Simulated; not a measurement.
Band offsets of HgS less MgSe at a (001) junction, both in the zinc blende type (MgSe and HgS held in this type, which need not be the stable form) on the lattice of Ge, left-anion interfaces, from a 6/6 superlattice relaxed at PBE. Every level ran on that geometry; hybrids on coarser meshes.

Methods: PBE (plane waves to 420 eV, PAW); HSE06 (plane waves to 420 eV, PAW); HSE06 with spin-orbit coupling (plane waves to 420 eV, PAW). Geometries and values that name no level are of the first. Values not marked SOC have no spin–orbit coupling. Its k-point mesh 8×8×1, Fermi–Dirac width 0.01 eV. HSE06 ran on meshes of its own (5×5×3, 4×4×1, 4×4×3); its edges and gaps are taken over the mesh and over extra points off it, mostly where PBE has its edges.

```tsv
level	valence offset (eV)	conduction offset (eV)	alignment
HSE06	+0.92	-2.34	–
HSE06+SOC	+0.85	-2.30	type I
```
